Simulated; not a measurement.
## PBE against r2SCAN: MgF2, uniaxial stress, 0.5 GPa compression along z

Base system: MgF2 in the rutile structure (space group P4_2/mnm, No. 136; a = 4.6984 Å, c = 3.0928 Å). Axes: x, y, z lie along a, b, c of the conventional cell.

(Cell as relaxed with PBE.)

Levels (PAW): PBE (420 eV, without spin-orbit coupling); r2SCAN (500 eV, without spin-orbit coupling).

Each level relaxes its own structure.

```csv
base,PBE,r2SCAN
volume per atom,11.38 Å³,10.85 Å³
lattice parameter a,4.698 Å,4.622 Å
band gap,6.83 eV,8.07 eV
```

The change: uniaxial stress, 0.5 GPa compression along z; all other stress components relax to zero.

```tsv
quantity	PBE	r2SCAN
volume per atom	11.36 Å³	(withheld)
band gap	6.85 eV	(withheld)
valence-band top at Γ (three highest levels, from the VBM)	0.00, -0.32, -0.32 eV	(withheld)
```

What does r2SCAN give?


- volume per atom, r2SCAN: 10.83 Å³
- band gap, r2SCAN: 8.09 eV
- valence-band top at Γ (three highest levels, from the VBM), r2SCAN: 0.00, -0.32, -0.32 eV

PBE's volume per atom lies 0.53 Å³ above r2SCAN's (4.9 %); PBE's band gap lies 1.24 eV below r2SCAN's; the two agree on the valence-band top at Γ. Neither level is exact; r2SCAN is the comparison here, not a measurement.

Load acts through the strain it causes; cell and atoms are relaxed under it. Stability under load was not tested beyond the relaxation.
